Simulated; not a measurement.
# Short convergence ladders for a (100) slab of KNbO3 (cut from a parent of space group no. 38; 10 atoms in the cell)

```
CELL_PARAMETERS angstrom
      4.08329     0.00000     0.00000
     -4.09780     4.08326     0.00000
      0.00000     0.00000    20.02749
ATOMIC_POSITIONS crystal
  K  0.00000 0.51195 0.34952
  K  0.00000 0.51195 0.55016
  Nb 0.00000 0.99964 0.44984
  Nb 0.00000 0.99964 0.65048
  O  0.50470 0.53341 0.44984
  O  0.49530 0.02871 0.44984
  O  0.00000 0.03430 0.34952
  O  0.50470 0.53341 0.65048
  O  0.49530 0.02871 0.65048
  O  0.00000 0.03430 0.55016
```

Base method: PBEsol, default PAW files made with PBE (plane waves).

Base settings: basis.ecutwfc = 420 eV; kpoints.mp_grid.grid = 6 6 1; hamiltonian.xc = pbesol; hamiltonian.pseudopotentials = {kind: paw} (the program's default PAW files); scf.occupations.method = fermi_dirac; scf.occupations.width = 0.05 eV.

The count of work is k-points × plane waves × bands × iterations; it is no time. Core times come from one kind of shared machine, to one figure; runs under 30 s give none.

**The vacuum**

The mesh stays at the base's, so the ladder's end is converged at best in this setting alone.

Only quantities that move along the ladder and can be compared are tabulated.

```tsv
vacuum between outermost atoms (Å)	free energy less the last step's (meV/atom)	largest difference of a force vector from the last step's (eV/Å)	count of work / last
3.0	-91.52	2.681	0.20
4.0	-20.67	0.659	0.24
5.0	-8.23	0.285	0.31
6.0	-5.55	0.189	0.26
7.0	-4.39	0.142	0.28
8.0	-3.57	0.113	0.28
10.0	-2.44	0.076	0.38
12.0	-1.78	0.055	0.39
14.0	-1.32	0.040	0.44
17.0	-0.89	0.026	0.55
20.0	-0.56	0.017	0.67
25.0	-0.21	0.007	0.86
30.0	0.00	0.000	1.0
```

Smallest vacuum between outermost atoms (Å) that holds the free energy within 5 meV/atom of the last step, with all finer ones: 7.0, at 0.28 of the last step's count of work; the step before is off by 5.5 meV/atom.

**The k-point mesh**

Only quantities that move along the ladder and can be compared are tabulated.

```csv
kpoints.mp_grid.grid,free energy less the last step's (meV/atom),largest difference of a force vector from the last step's (eV/Å),count of work / last,core time / last (rough)
2 2 1,64.69,1.666,0.023,–
3 3 1,5.04,0.259,0.033,–
4 4 1,-0.07,0.063,0.058,–
5 5 1,-0.20,0.027,0.074,–
6 6 1,-0.06,0.013,0.098,–
7 7 1,-0.01,0.006,0.12,–
8 8 1,0.00,0.002,0.16,0.2
10 10 1,-0.01,0.000,0.26,0.3
11 11 1,0.00,0.000,0.30,0.3
13 13 1,0.00,0.000,0.37,0.4
16 16 1,0.00,0.000,0.55,0.6
18 18 1,-0.01,0.000,0.69,0.7
21 21 1,0.00,0.000,1.0,1
```

Coarsest kpoints.mp_grid.grid that holds the free energy within 0.5 meV/atom of the last step, with all finer ones: 4 4 1, at 0.058 of the last step's count of work; the step before is off by 5.0 meV/atom.

Coarsest kpoints.mp_grid.grid that holds the forces within 0.005 eV/Å of the last step, with all finer ones: 8 8 1, at 0.16 of the last step's count of work and about 0.2 of the last step's time; the step before is off by 0.006 eV/Å.

**The depth of the slab**

On a (100) slab of KNbO3 (cut from a parent of space group no. 38; 5 atoms in the cell), and deeper slabs.

Surface energy = (E_slab − N e_bulk)/2A, with e_bulk from the bulk crystal on its finest mesh (657 k-points); errors per atom of slab and bulk, whose meshes differ, grow with N. The bulk cell stands at -7.0 GPa at this level, so the slab is strained in the plane.

The mesh stays at the base's, so the ladder's end is converged at best in this setting alone.

Only quantities that move along the ladder and can be compared are tabulated.

| atoms | unrelaxed surface energy (J/m²) | count of work / last | core time / last (rough) |
|---|---|---|---|
| 5 | 1.081 | 0.017 | – |
| 10 | 1.484 | 0.058 | – |
| 15 | 1.613 | 0.15 | 0.1 |
| 20 | 1.647 | 0.31 | 0.2 |
| 25 | 1.661 | 0.47 | 0.4 |
| 30 | 1.669 | 0.69 | 0.7 |
| 35 | 1.673 | 1.0 | 1 |

Smallest size that holds the unrelaxed surface energy within 0.05 J/m² of the last step, with all finer ones: 20, at 0.31 of the last step's count of work and about 0.2 of the last step's time; the step before is off by 0.060 J/m².

On the base run: the starting cell comes from a database of computed structures (which also holds hypothetical and non-ambient phases and stackings), without a prior relaxation at this level. The slab is cut from that crystal, and its faces are unrelaxed. Its lattice was rescaled by up to half a per cent. Spin polarisation is off. The two faces of this cut differ (one ends on KO, the other on NbO2), and no dipole correction was used. These layers carry opposite formal charges, so the slab is polar, and no change of its surface composition compensates this. The surface energy is the mean of the two faces, not that of a stable surface. In the base run, forces exceed 1 eV/Å.

Left out of this page: 1 run of the series outside the window shown, repeating another row's setting, or not comparable.

Keys are those of the program.
